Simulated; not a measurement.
Consider this model of amorphous Ge-Sb-Te (Ge7Sb14Te28).

```xyz
49
Lattice="11.6960 -0.5858 0.1470 -0.5858 11.6127 0.4126 0.1470 0.4126 12.0572" Properties=species:S:1:pos:R:3 pbc="T T T"
Ge     3.3167     0.5050    10.9909
Ge     8.1864     6.1773     8.2974
Ge     4.3052     9.9731     4.5661
Ge     8.7970     9.7366     9.7801
Ge    11.3428    -0.5467     0.6581
Ge    10.9813     0.5507     6.9086
Ge     2.9416     1.7489     5.4663
Sb     1.3042     8.3661     3.1902
Sb     9.1123     1.2603     4.9064
Sb     1.6598     4.7811     5.1707
Sb     5.1291     4.6878    10.6319
Sb     0.6628     8.5701     7.5105
Sb     6.8875     2.1547     8.4992
Sb     3.2529     8.1754    11.1327
Sb    10.8665     3.3135     1.3133
Sb     9.9547     7.3531     0.4963
Sb     6.1765    10.7279     2.3332
Sb     6.4668     2.9009     3.1940
Sb     0.6665     3.8593     7.8062
Sb     6.8262     5.2051     4.9760
Sb     4.0671     7.1056     7.4068
Te     7.3959     9.2862    12.3478
Te     8.6970     5.0114     1.9104
Te    11.3089     6.2482     5.2984
Te     5.9782     7.4345     9.6168
Te     5.7260     1.7242    11.4671
Te     2.1906     5.7582     9.3796
Te     9.1359     0.9333     0.8807
Te     5.6326     1.1771     5.3096
Te    10.2625     9.1318     2.8404
Te     4.8466     4.3011     6.8475
Te     9.4473     0.8870     9.2138
Te     7.9718     4.2436    10.2022
Te     3.0558    10.0351     8.9340
Te     5.0617     5.8229     1.0049
Te     3.8925     7.2007     4.1379
Te     2.5736     1.7873     8.1621
Te     5.8014     9.6174     6.8318
Te    10.5597     6.4503     9.5975
Te     1.8266     1.4890     0.9707
Te     8.7657     3.6580     6.4659
Te     3.4010     9.7170     1.1774
Te     1.7646    10.6665     5.3680
Te     3.8188     3.6923     2.3854
Te     7.6071     9.3830     4.5934
Te    -0.3712    10.6812    10.7172
Te    -0.0386     2.7584     3.7309
Te     9.9606     9.4760     6.9629
Te     0.9355     6.4859     0.9628
```

Method: PBE, scalar-relativistic without spin-orbit coupling, PAW (unnamed code default set, large-core Te) (plane waves to 420 eV).

It comes from a melt-quench run on a machine-learned potential (CHGNet), relaxed afterwards by DFT. The hot cell started wider than the set density and was brought back towards it in steps. It is the lowest in DFT energy of 4 quenches. It is a model cell: composition and starting density were chosen by hand, and all elements were melted together. No dispersion term was used. A short ab initio anneal came between quench and relaxation. Its density started from a set value of 5.89 and ended at 5.89 g/cm³. Cooling (nominally 12 K/ps over its main leg) ran many orders faster than in experiment, which tends to leave more defects and strain. Values belong to this one cell and scatter from quench to quench. The volume was held where the preparation left it and the shape relaxed, at a PBE pressure of 1.2 GPa. Stress components on the final sampling reach 1.4 GPa. On a 2×2×2 Γ-centred mesh force components of up to 0.21 eV/Å stay, since the relaxation ran on one k-point at (1/4, 1/4, 1/4).

Cut-offs for bonds: Ge-Ge 2.85 Å, Ge-Sb 3.11 Å, Ge-Te 3.00 Å, Sb-Sb 3.16 Å, Sb-Te 3.40 Å, Te-Te 3.31 Å.

### Question
Give the coordination numbers, mean bond lengths and angles.

### Answer

```
Quantity                                                        Result
-----------------------  ---------------------------------------------
Mean coordination of Ge                      3.29 (5 with 3, 2 with 4)
Mean coordination of Sb  4.50 (4 with 3, 2 with 4, 5 with 5, 3 with 6)
Mean coordination of Te           3.07 (4 with 2, 18 with 3, 6 with 4)
Mean Sb-Te bond                   3.048 Å (spread 0.150 Å, 57 counted)
Mean Ge-Te bond                   2.762 Å (spread 0.071 Å, 21 counted)
Mean Te-Te bond                    3.049 Å (spread 0.197 Å, 4 counted)
Mean Sb-Sb bond                    2.949 Å (spread 0.014 Å, 2 counted)
Bond angle at Ge                             mean 100.7°, spread 12.0°
Bond angle at Sb                             mean 102.6°, spread 28.3°
Bond angle at Te                             mean 104.2°, spread 22.1°
```

### Question
List the pairs of like atoms that count as bonded by the rules above.

### Answer
Sb10-Sb19 (2.96 Å), Sb18-Sb20 (2.93 Å), Te30-Te45 (3.19 Å), Te35-Te44 (2.83 Å), Te38-Te45 (2.89 Å), Te40-Te44 (3.29 Å).

### Question
What Bader charges do the atoms carry, from a run on one k-point at (1/4, 1/4, 1/4)?

### Answer
Means (range): Ge +0.32 e (+0.22 to +0.39), Sb +0.43 e (+0.25 to +0.58), Te -0.30 e (-0.41 to -0.10).
```csv
atom,charge (e)
Ge1,+0.36
Ge2,+0.31
Ge3,+0.29
Ge4,+0.39
Ge5,+0.35
Ge6,+0.22
Ge7,+0.33
Sb8,+0.56
Sb9,+0.25
Sb10,+0.36
Sb11,+0.50
Sb12,+0.52
Sb13,+0.50
Sb14,+0.49
Sb15,+0.49
Sb16,+0.58
Sb17,+0.42
Sb18,+0.32
Sb19,+0.27
Sb20,+0.32
Sb21,+0.49
Te22,-0.36
Te23,-0.39
Te24,-0.31
Te25,-0.30
Te26,-0.38
Te27,-0.37
Te28,-0.27
Te29,-0.34
Te30,-0.25
Te31,-0.31
Te32,-0.30
Te33,-0.22
Te34,-0.36
Te35,-0.10
Te36,-0.41
Te37,-0.32
Te38,-0.18
Te39,-0.38
Te40,-0.26
Te41,-0.29
Te42,-0.32
Te43,-0.37
Te44,-0.16
Te45,-0.15
Te46,-0.30
Te47,-0.24
Te48,-0.30
Te49,-0.36
```
